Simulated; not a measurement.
The reference is Sn4Au (space group Ccce, No. 68; a = 6.522 Å, b = 11.760 Å, c = 6.490 Å).

Computed with PBEsol, no spin-orbit coupling.

One change was made to it. Results:

The volume per atom goes up by 3.36 Å³ to 28.25 Å³; the space group stays Ccce (No. 68); the band gap stays zero.

Task: Name the change that was made.
A) Sn → Te
B) Sn → Sb
C) Au → I

Result: A, Sn → Te. For comparison, the volume per atom in the other runs: Au → I gives 31.36 Å³; Sn → Sb gives 26.06 Å³.

Swap products start from the parent's structure and symmetry; they can be hypothetical, and stability was not tested.
